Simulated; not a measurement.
Start of a relaxation of fcc Pd (0 0 1) on zinc-blende GaAs (0 0 1) (film strained to the substrate, faces as cut), prepared with a machine-learned potential:

```
CELL_PARAMETERS angstrom
      4.06279     0.00000    -0.08249
      0.00000     4.06279    -0.02231
     -1.97817     0.17259    26.93157
ATOMIC_POSITIONS crystal
  As 0.84331 0.48960 0.07639
  As 0.08122 0.48065 0.29019
  As 0.46301 0.98531 0.18341
  As 0.18979 0.50183 0.50786
  As 0.63386 0.99018 0.39759
  Ga 0.92941 0.98873 0.12892
  Ga 0.30684 0.50102 0.02097
  Ga 0.09286 0.98218 0.34438
  Ga 0.54685 0.48528 0.23626
  Ga 0.01339 0.00251 0.55749
  Ga 0.65424 0.48787 0.45227
  Pd 0.60088 0.50559 0.68416
  Pd 0.09865 0.00538 0.68428
  Pd 0.06091 0.50371 0.61167
  Pd 0.55630 0.00527 0.61281
  Pd 0.68473 0.50429 0.82462
  Pd 0.18294 0.00492 0.82489
  Pd 0.14127 0.50509 0.75453
  Pd 0.64091 0.00566 0.75439
  Pd 0.77420 0.50132 0.96710
  Pd 0.27248 0.00148 0.96584
  Pd 0.22735 0.50331 0.89474
  Pd 0.72783 0.00301 0.89490
```

These are PBE (plane waves to 420 eV, PAW) values and carry that method's errors. Scalar-relativistic, without spin–orbit coupling; the runs are not spin-polarised. Its k-point mesh 8×8×1, Fermi–Dirac width 0.05 eV.

Held fixed: cell quantities a, b, gamma; free forces relaxed under 0.04 eV/Å.

Q: What does it relax into, and how much energy is released?

A: The energy falls by 0.322 eV, and the end has space group P1.

```
CELL_PARAMETERS angstrom
      4.06338     0.00021    -0.04520
     -0.00003     4.06278    -0.02399
     -1.73014     0.16176    26.98812
ATOMIC_POSITIONS crystal
  As 0.86141 0.49722 0.07701
  As 0.96606 0.49777 0.29002
  As 0.41709 0.99764 0.18340
  As 0.07571 0.49778 0.50311
  As 0.51868 0.99736 0.39670
  Ga 0.89076 0.99712 0.13004
  Ga 0.33276 0.49783 0.02232
  Ga 0.99252 0.99777 0.34334
  Ga 0.43938 0.49757 0.23671
  Ga 0.09823 0.99794 0.55765
  Ga 0.54971 0.49730 0.45009
  Pd 0.66283 0.49757 0.68552
  Pd 0.16302 0.99759 0.68547
  Pd 0.12664 0.49761 0.61287
  Pd 0.62749 0.99758 0.61424
  Pd 0.73219 0.49754 0.82454
  Pd 0.23181 0.99759 0.82456
  Pd 0.19754 0.49757 0.75537
  Pd 0.69740 0.99759 0.75538
  Pd 0.80398 0.49755 0.96682
  Pd 0.30345 0.99761 0.96572
  Pd 0.26721 0.49755 0.89433
  Pd 0.76734 0.99753 0.89441
```
